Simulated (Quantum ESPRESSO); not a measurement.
Quantum ESPRESSO run on BaP2Os2 (I4/mmm, 5 atoms in the cell): self-consistent single point

Computed with PBEsol, GBRV 1.5 ultrasoft (PBESOL) pseudopotentials (plane waves; Quantum ESPRESSO).

Input as run:

```fortran
&CONTROL
  calculation = 'scf',
  prefix = 'ba(pos)2',
  outdir = './tmp/',
  pseudo_dir = './',
  tprnfor = .true.,
  tstress = .true.,
/
&SYSTEM
  ibrav = 0,
  nat = 5,
  ntyp = 3,
  ecutwfc = 40,
  ecutrho = 320,
  occupations = 'smearing',
  smearing = 'fermi-dirac',
  degauss = 0.0036749,
/
&ELECTRONS
  conv_thr = 1.0d-10,
/
ATOMIC_SPECIES
Ba   137.3270  ba_pbesol_v1.uspp.F.UPF
P     30.9738  p_pbesol_v1.5.uspp.F.UPF
Os   190.2300  os_pbesol_v1.2.uspp.F.UPF
ATOMIC_POSITIONS {crystal}
Ba    0.000000000    0.000000000    0.000000000
P     0.657080000    0.657080000    0.000000000
P     0.342920000    0.342920000    0.000000000
Os    0.250000000    0.750000000    0.500000000
Os    0.750000000    0.250000000    0.500000000
K_POINTS {automatic}
7 7 7  0 0 0
CELL_PARAMETERS {angstrom}
  -2.029530000     2.029530000     6.163535000
   2.029530000    -2.029530000     6.163535000
   2.029530000     2.029530000    -6.163535000
```

Log, with long lists cut:

```
     Message from routine setup:
     using ibrav=0 with symmetry is DISCOURAGED, use correct ibrav instead
     G-vector sticks info
     --------------------
     sticks:   dense  smooth     PW     G-vecs:    dense   smooth      PW
     Sum        3205    1599    507                66151    23451    4139

     bravais-lattice index     =            0
     lattice parameter (alat)  =      12.8484  a.u.
     unit-cell volume          =     685.2948 (a.u.)^3
     number of atoms/cell      =            5
     number of atomic types    =            3
     number of electrons       =        52.00
     number of Kohn-Sham states=           31
     kinetic-energy cutoff     =      40.0000  Ry
     charge density cutoff     =     320.0000  Ry
     scf convergence threshold =      1.0E-10
     mixing beta               =       0.7000
     number of iterations used =            8  plain     mixing
     Exchange-correlation= SLA  PW   PSX  PSC
                           (   1   4  10   8   0   0   0)

     crystal axes: (cart. coord. in units of alat)
               a(1) = (  -0.298502   0.298502   0.906528 )
               a(2) = (   0.298502  -0.298502   0.906528 )
               a(3) = (   0.298502   0.298502  -0.906528 )

     reciprocal axes: (cart. coord. in units 2 pi/alat)
               b(1) = (  0.000000  1.675032  0.551555 )
               b(2) = (  1.675032  0.000000  0.551555 )
               b(3) = (  1.675032  1.675032  0.000000 )

     ./ba_pbesol_v1.uspp.F.UPF
     Pseudo is Ultrasoft + core correction, Zval = 10.0
     Using radial grid of  907 points,  7 beta functions with:
     Q(r) pseudized with  6 coefficients,  rinner =    1.700   1.700   1.700
                                                       1.700   1.700   1.700
                                                       1.700

     ./p_pbesol_v1.5.uspp.F.UPF
     Pseudo is Ultrasoft + core correction, Zval =  5.0
     Using radial grid of  903 points,  6 beta functions with:
     Q(r) pseudized with  8 coefficients,  rinner =    1.300   1.300   1.300
                                                       1.300   1.300

     ./os_pbesol_v1.2.uspp.F.UPF
     Pseudo is Ultrasoft + core correction, Zval = 16.0
     Using radial grid of  983 points,  8 beta functions with:
     Q(r) pseudized with  8 coefficients,  rinner =    1.150   1.150   1.150
                                                       1.150   1.150   1.150
                                                       1.150

     atomic species   valence    mass     pseudopotential
     Ba               10.00   137.32700     Ba( 1.00)
     P                 5.00    30.97380     P ( 1.00)
     Os               16.00   190.23000     Os( 1.00)

     16 Sym. Ops., with inversion, found

   Cartesian axes

     site n.     atom                  positions (alat units)
         1        Ba     tau(   1) = (   0.0000000   0.0000000   0.0000000  )
         2        P      tau(   2) = (   0.0000000   0.0000000   1.1913231  )
         3        P      tau(   3) = (   0.0000000   0.0000000   0.6217333  )
         4        Os     tau(   4) = (   0.2985018  -0.0000000   0.4532641  )
         5        Os     tau(   5) = (  -0.0000000   0.2985018   0.4532641  )

     number of k points=    40  Fermi-Dirac smearing, width (Ry)=  0.0037
                       cart. coord. in units 2pi/alat
        k(    1) = (   0.0000000   0.0000000   0.0000000), wk =   0.0058309
        k(    2) = (   0.2392903   0.2392903   0.0000000), wk =   0.0233236
        k(    3) = (   0.4785805   0.4785805   0.0000000), wk =   0.0233236
   [... 37 lines left out ...]

     Dense  grid:    66151 G-vectors     FFT dimensions: (  75,  75,  75)

     Smooth grid:    23451 G-vectors     FFT dimensions: (  54,  54,  54)

     Initial potential from superposition of free atoms

     starting charge      50.9858, renormalised to      52.0000

     negative rho (up, down):  3.526E-01 0.000E+00

     Self-consistent Calculation

     iteration #  1     ecut=    40.00 Ry     beta= 0.70
     Davidson diagonalization with overlap
     ethr =  1.00E-02,  avg # of iterations =  2.0

     Threshold (ethr) on eigenvalues was too large:
     Diagonalizing with lowered threshold

     Davidson diagonalization with overlap
     ethr =  4.48E-04,  avg # of iterations =  2.1

     negative rho (up, down):  3.358E-01 0.000E+00

     total energy              =    -498.44287973 Ry
     estimated scf accuracy    <       0.25437435 Ry

     iteration #  2     ecut=    40.00 Ry     beta= 0.70
     Davidson diagonalization with overlap
     ethr =  4.89E-04,  avg # of iterations =  4.6

     negative rho (up, down):  3.351E-01 0.000E+00

     total energy              =    -498.46157952 Ry
     estimated scf accuracy    <       0.18779127 Ry

     iteration #  3     ecut=    40.00 Ry     beta= 0.70
     Davidson diagonalization with overlap
     ethr =  3.61E-04,  avg # of iterations =  4.2

     negative rho (up, down):  3.321E-01 0.000E+00

     total energy              =    -498.50611656 Ry
     estimated scf accuracy    <       0.15641215 Ry

   [... 7 blocks of this kind left out ...]

     iteration # 11     ecut=    40.00 Ry     beta= 0.70
     Davidson diagonalization with overlap
     ethr =  1.90E-12,  avg # of iterations =  4.4

     negative rho (up, down):  3.312E-01 0.000E+00

     total energy              =    -498.52713733 Ry
     estimated scf accuracy    <          2.1E-10 Ry

     iteration # 12     ecut=    40.00 Ry     beta= 0.70
     Davidson diagonalization with overlap
     ethr =  3.99E-13,  avg # of iterations =  2.9

     negative rho (up, down):  3.312E-01 0.000E+00

     End of self-consistent calculation

          k = 0.0000 0.0000 0.0000 (  2903 PWs)   bands (ev):

   -72.0186 -71.9870 -31.6896 -31.6896 -31.3853 -31.3853 -31.3128 -31.2390
   -14.1304   0.4530   0.7894   0.8459   0.8459   2.5962   7.6873   8.4562
     8.4562   8.8489   8.8808  10.1764  10.1764  12.2988  12.6831  13.7409
    13.9282  13.9282  14.3541  15.9827  16.0946  16.9298  17.4798

          k = 0.2393 0.2393 0.0000 (  2925 PWs)   bands (ev):

   -72.0156 -71.9899 -31.6983 -31.6274 -31.4525 -31.3792 -31.3056 -31.2456
   -14.1119   0.4851   0.5288   0.7368   1.3873   2.6465   7.6649   8.4050
     8.7280   8.7972   9.3314   9.3369  10.3809  12.2344  12.8257  13.1532
    13.2282  13.3805  14.5580  15.8274  15.9884  16.8447  17.0696

   [... 38 blocks of this kind left out ...]

     the Fermi energy is    13.8633 ev

!    total energy              =    -498.52713733 Ry
     estimated scf accuracy    <          9.4E-12 Ry
     smearing contrib. (-TS)   =      -0.00097654 Ry
     internal energy E=F+TS    =    -498.52616079 Ry

     The total energy is F=E-TS. E is the sum of the following terms:
     one-electron contribution =    -230.96791912 Ry
     hartree contribution      =     137.60905597 Ry
     xc contribution           =    -114.28587414 Ry
     ewald contribution        =    -290.88142349 Ry

     convergence has been achieved in  12 iterations

     negative rho (up, down):  3.312E-01 0.000E+00

     Forces acting on atoms (cartesian axes, Ry/au):

     atom    1 type  1   force =     0.00000000    0.00000000    0.00000000
     atom    2 type  2   force =     0.00000000    0.00000000   -0.00593711
     atom    3 type  2   force =     0.00000000    0.00000000    0.00593711
     atom    4 type  3   force =     0.00000000    0.00000000    0.00000000
     atom    5 type  3   force =     0.00000000    0.00000000    0.00000000

     Total force =     0.008396     Total SCF correction =     0.000002

     negative rho (up, down):  3.312E-01 0.000E+00
          total   stress  (Ry/bohr**3)                   (kbar)     P=      -28.44
  -0.00019099   0.00000000   0.00000000          -28.10        0.00        0.00
   0.00000000  -0.00019099   0.00000000            0.00      -28.10        0.00
   0.00000000   0.00000000  -0.00019802            0.00        0.00      -29.13

   JOB DONE.
```

The run converged in 12 iterations.

The starting cell comes from a database of computed structures (which also holds hypothetical and non-ambient phases and stackings), without a prior relaxation at this level. Spin polarisation is off.

Cost on one core of a shared machine: roughly 3 min.
